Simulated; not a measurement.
# KNbO₃ (Amm2, No. 38)

Method: r²SCAN (PAW).

Settings: plane-wave cutoff 560 eV, 8×8×8 k mesh, Fermi–Dirac smearing 0.01 eV, no spin polarisation, scalar-relativistic PAW data made under PBE.

Cell: relaxed at this level.

For KNbO₃ (Amm2, No. 38), the band gap is 2.51 eV (on the SCF k mesh) and the bulk modulus comes out as 120 GPa.

Note: the bulk modulus is −V dP/dV from two relaxed cells at ±2 % in volume.

Spin–orbit coupling is not included.

Computed values are for the static lattice.
